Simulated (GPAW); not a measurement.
Short convergence ladders for Be (P-3m1, 2 atoms in the cell)

```
Be
1.0
    1.13928    -1.97328     0.00000
    1.13928     1.97328     0.00000
    0.00000     0.00000     3.56210
Be
2
Direct
  0.33333   0.66667   0.26404
  0.66667   0.33333   0.75000
```

Base method: PBE, GPAW PAW datasets PBE (gpaw-data 1.0.1) (plane waves; GPAW).

Base settings: mode = pw; ecut = 850 eV; xc = PBE; kpts = 8 8 5; mesh shift (steps) = 0 0 0; occupations.name = fermi-dirac; occupations.width = 0.1 eV; nbands = -10; convergence.density = 1e-05 e/electron; convergence.energy = 1e-05 eV/electron.

The count of work is k-points × plane waves × bands × iterations; it is no time. 

**The width of Fermi-Dirac smearing**

In this ladder: kpts = 13 13 8.

Narrow widths need finer meshes than wide ones, so the last steps can hold mesh noise.

Only quantities that move along the ladder and can be compared are tabulated; pressure and forces are left out, as mesh noise rules them at narrow widths.

```csv
occupations.width,free energy less the last step's (meV/atom),energy extrapolated to zero width less the last step's (meV/atom)
1 eV,-243.76,61.09
0.5 eV,-41.11,11.04
0.3 eV,-11.99,1.22
0.2 eV,-4.91,0.19
0.1 eV,-0.93,0.03
0.05 eV,0.00,0.00
```

Widest occupations.width that holds the energy extrapolated to zero width within 0.5 meV/atom of the last step, with all finer ones: 0.2 eV; the step before is off by 1.2 meV/atom.

Widest occupations.width that holds the free energy within 2 meV/atom of the last step, with all finer ones: 0.1 eV; the step before is off by 4.9 meV/atom.

The extrapolation to zero width removes most of the smearing's effect on the energy.

**The width of Methfessel-Paxton smearing**

In this ladder: kpts = 13 13 8; occupations.name = methfessel-paxton; occupations.order = 1.

Narrow widths need finer meshes than wide ones, so the last steps can hold mesh noise.

Only quantities that move along the ladder and can be compared are tabulated; pressure and forces are left out, as mesh noise rules them at narrow widths.

| occupations.width | free energy less the last step's (meV/atom) |
|---|---|
| 1 eV | 3.27 |
| 0.5 eV | 0.46 |
| 0.3 eV | 0.10 |
| 0.2 eV | -0.05 |
| 0.1 eV | 0.00 |
| 0.05 eV | 0.00 |

Widest occupations.width that holds the free energy within 2 meV/atom of the last step, with all finer ones: 0.5 eV; the step before is off by 3.3 meV/atom.

**The mesh under tetrahedron occupations**

In this ladder: occupations.name = improved-tetrahedron-method; occupations.width = default.

Only quantities that move along the ladder and can be compared are tabulated.

| kpts | free energy less the last step's (meV/atom) | pressure (GPa) | largest difference of a force vector from the last step's (eV/Å) | count of work / last |
|---|---|---|---|---|
| 7 7 4 | 53.23 | 0.86 | 0.013 | 0.0097 |
| 10 10 6 | 12.28 | 0.45 | 0.005 | 0.025 |
| 13 13 7 | 2.33 | 0.32 | 0.008 | 0.043 |
| 16 16 9 | -0.19 | 0.32 | 0.004 | 0.081 |
| 20 20 11 | 0.43 | 0.35 | 0.000 | 0.16 |
| 25 25 14 | 0.06 | 0.33 | 0.001 | 0.29 |
| 31 31 17 | 0.09 | 0.34 | 0.000 | 0.52 |
| 38 38 22 | 0.00 | 0.34 | 0.000 | 1.0 |

Coarsest kpts that holds the pressure within 0.1 GPa of the last step, with all finer ones: 13 13 7, at 0.043 of the last step's count of work; the step before is off by 0.11 GPa.

Coarsest kpts that holds the free energy within 1 meV/atom of the last step, with all finer ones: 16 16 9, at 0.081 of the last step's count of work; the step before is off by 2.3 meV/atom.

Coarsest kpts that holds the forces within 0.01 eV/Å of the last step, with all finer ones: 10 10 6, at 0.025 of the last step's count of work; the step before is off by 0.013 eV/Å.

On the base run: the starting cell has typed, rounded lattice constants, without a prior relaxation at this level. Its lattice was rescaled by up to half a per cent. One atom was moved a little off its site on purpose. Without a gap this mesh is coarse (it stands for a supercell whose shortest vector is 18 Å).

Left out of this page: 4 runs of the series outside the window shown, repeating another row's setting, or not comparable; 1 run of the series failed or unconverged.
